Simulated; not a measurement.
Run on Ca3BiP (Pm-3m, 5 atoms in the cell): zone-centre phonon calculation.

Level of theory: LDA (PW92), default PAW files made with PBE (plane waves).

```xyz
5
Lattice="5.4012 0.0000 0.0000 0.0000 5.4012 0.0000 0.0000 0.0000 5.4012" Properties=species:S:1:pos:R:3 pbc="T T T"
Ca     0.0000     2.7006     2.7006
Ca     2.7006     0.0000     2.7006
Ca     2.7006     2.7006     0.0000
Bi     0.0000     0.0000     0.0000
P      2.7006     2.7006     2.7006
```

Reference input (self-consistent single point, DFT, LDA (PW92), plane waves, default PAW files made with PBE): basis.ecutwfc = 420 eV; kpoints.mp_grid.grid = 5 5 5; hamiltonian.xc = lda; hamiltonian.pseudopotentials = {kind: paw} (the program's default PAW files); scf.occupations.method = fermi_dirac; scf.occupations.width = 0.1 eV. This run's input differs from it in these lines:

```diff
@@ -24,7 +24,5 @@
     method: fermi_dirac
-    width: 0.1
-output:
-  forces: true
-  eigenvalues: true
-  stress: true
+    width: 0.5
+phonons:
+  method: dfpt
```

Output, abridged:

```
SCF iter   1: F=—  HF=-18135.284266 eV  |F-HF|=—  |Δ(HF+E_count)|=         —  Δρ=6.21e-3  dr2=1.31e-1  ethr=1.77e-3  ⟨swp⟩=14.8  Hψ=15044  notcnv=0
all-band conjugate gradients solve this SCF's bands
automatic band count: the SCF goes on with 51 bands, as 38 were too few: they end inside the smearing window of the response
preconditioner: auto → Kerker (q_TF=auto, 2.253 Å⁻¹)
   [... lines left out ...]
SCF iter   8: F=—  HF=-18135.254362 eV  |F-HF|=—  |Δ(HF+E_count)|=   8.38e-9  Δρ=1.07e-6  dr2=2.74e-9  ethr=8.09e-11  ⟨swp⟩=2.7  Hψ=2075  notcnv=0
SCF iter   9: F=—  HF=-18135.254362 eV  |F-HF|=—  |Δ(HF+E_count)|=  2.18e-11  Δρ=2.68e-7  dr2=1.52e-10  ethr=5.48e-12  ⟨swp⟩=3.0  Hψ=2325  notcnv=0
SCF iter  10: F=—  HF=-18135.254362 eV  |F-HF|=—  |Δ(HF+E_count)|=  1.09e-10  Δρ=7.69e-8  dr2=1.29e-11  ethr=1.00e-12  ⟨swp⟩=1.6  Hψ=1510  notcnv=0
SCF iter  11: F=-18135.254362 eV  HF=-18135.254362 eV  |F-HF|=7.28e-12  |Δ(HF+E_count)|=  5.09e-10  Δρ=1.90e-8  dr2=4.99e-13  ethr=1.00e-12  ⟨swp⟩=7.6  Hψ=5678  notcnv=0
SCF 1 converged in 11 iterations: F = -18135.254362 eV  dr2 = 4.99e-13
DFPT response loops at Γ: preconditioner auto → Kerker (q_TF=auto, 2.253 Å⁻¹) (partly filled bands, converged f_vac=0.000) …
Free energy (F): -18135.254362 eV
Internal energy: -18133.481990 eV  (E = F + TS)
E sigma→0 (E₀):  -18134.368176 eV
Entropy (-TS):   -1.772373 eV (-354.475 meV/atom)
Fermi energy:    6.721786 eV
--- Phonons (Γ-DFPT): 4 representative perturbations + reference, on 27 of 125 k-points (Σ response iterations 12) ---
  k mesh reduced under 8 symmetry operations, with k and −k counted as one. Each operation leaves every solved displacement unchanged or reverses it
  ASR residual: 7.297e-4 → 0.000e0 eV/Å²; symmetrization residual: 3.060e-6 eV/Å²
  ASR residual per site (eV/Å²): 7.30e-4 7.30e-4 7.30e-4 8.59e-5 6.58e-5
  Γ frequencies (cm⁻¹): 0.00 0.00 0.00 16.70 16.70 16.70 64.42 64.42 64.42 122.78 122.78 122.78 340.11 340.11 340.11
  non-analytic LO–TO correction: not included (Born effective charges unavailable; polar crystals: no LO–TO splitting at Γ)
```

The run converged in 11 iterations. 

Summary of the result:
- Free energy E − TS (on the zero of these files): -18135.2544 eV
- Zone-centre frequencies (cm⁻¹; negative means imaginary): 0, 0, 0, 17, 17, 17, 64, 64, 64, 123, 123, 123, 340, 340, 340

These frequencies belong to very hot electrons: the Fermi–Dirac width of 0.5 eV excites many of them across the small gap (−TS is −1.77 eV per cell). They aren't converged ground-state phonons, and the softest modes in particular need a check at a smaller width and a denser k-mesh.

The starting cell comes from a database of computed structures (which also holds hypothetical and non-ambient phases and stackings), without a prior relaxation at this level. Its lattice was rescaled by up to half a per cent.

Cost on one core of a shared machine: roughly 2 min.

Keys are those of the program.
